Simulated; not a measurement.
We consider AlB2-type AlB₂, described by PBE0-D3(BJ) (plane waves, PAW).

Numerical settings: plane-wave cutoff 460 eV, 12×12×8 k mesh (along the axes of the cell as run), Fermi–Dirac smearing 0.05 eV, scalar-relativistic PAW data made under PBE.

Computed at the level's own relaxed cell.

Estimate the lattice constant a and lattice parameter c that the calculation returns.


- lattice constant a: 2.965 Å
- lattice parameter c: 3.226 Å

Measured, for comparison: lattice constant a 3.006 Å, lattice parameter c 3.255 Å (300 K, no zero-point or thermal correction, Al-deficient sample, Al0.89B2; as tabulated in Loa et al. (2002), arXiv:cond-mat/0206051). Computed (rounded) less measured: lattice constant a -1.4 %, lattice parameter c -0.9 %. A static lattice is as a rule a little smaller and stiffer than an uncorrected measurement, which narrows the difference in the lattice constant a, lattice parameter c and would widen misses of the other sign.

Static lattice: no zero-point or thermal effects.

The result took roughly 16 core-minutes.
